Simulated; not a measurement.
# Ag2S under a change: 3 layers

The reference is Ag$_{2}$S in the anti-fluorite structure (space group Fm-3m, No. 225; a = 6.1913 Å; a model cell, its experimental status unchecked). Axes: x, y, z lie along the cube axes.

Now apply this change: a free-standing slab of 3 layers (9 atoms, 3 a layer) is cut normal to [111], with 15 Å of vacuum and the in-plane cell held at bulk.

The values are results of r2SCAN (PAW; 500 eV plane waves; no SOC), not measurements. Settings: 9×9×1 k-points, 0.05 eV Fermi–Dirac smearing, for the changed cell.

The layer's space group (with vacuum) is P-3m1 (No. 164) and the shortest interatomic distance shrinks by 0.151 Å, from 2.681 Å to 2.530 Å. The band gap stays zero and the excess energy per area of both faces (slab less bulk energy over the cell's area: twice a surface energy) is 0.6 J/m² (uncertain by up to 0.09 J/m²). The change of the spacing d12 from its bulk value of 0.894 Å comes out as -86.7 % and the change of the spacing d23 from its bulk value of 0.894 Å is +37.3 %.

Slab and bulk use different k-meshes, which limits the precision of the excess energy. Stability against distortions was not tested. All final runs are without spin polarisation. This is not the structure that Ag2S has at room temperature and ambient pressure. The zero or small gap of Ag2S can change with the level of theory.
